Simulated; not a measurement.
**A computed series for PtS2: pressure series**

The reference is PtS2 in the CdI2 type structure (space group P-3m1, No. 164; a = 3.584 Å, c = 4.656 Å; layered, stacked along the Cartesian z axis).

Cell and atoms are relaxed at each pressure.

All numbers come from plane-wave PAW DFT at the PBE-D3(BJ) level (unnamed code 420 eV), no spin-orbit coupling.

Computed cases, in order: pressure −1 GPa; 0 GPa (base); pressure 3 GPa; pressure 7 GPa; pressure 15 GPa; pressure 30 GPa; pressure 50 GPa; pressure 75 GPa; pressure 100 GPa.

Between which two neighbouring cases does the band gap open or close?

Between pressure −1 GPa (0.25 eV) and 0 GPa (base) (zero). The whole series: pressure −1 GPa: 0.25 eV; 0 GPa (base): zero; pressure 3 GPa: zero; pressure 7 GPa: zero; pressure 15 GPa: zero; pressure 30 GPa: zero; pressure 50 GPa: zero; pressure 75 GPa: zero; pressure 100 GPa: zero.

With Pt present, leaving out spin-orbit coupling can change the band edges. Load acts through the strain it causes; cell and atoms are relaxed under it. No phonon test of stability was made. No other phases were tried under pressure. The final runs are not spin-polarised. Real PtS2 is a semiconductor at ambient pressure, with a clearly longer c than computed here: this level pulls the layers too close together, so the pressure at which the gap closes is not to be taken as that of the real material.
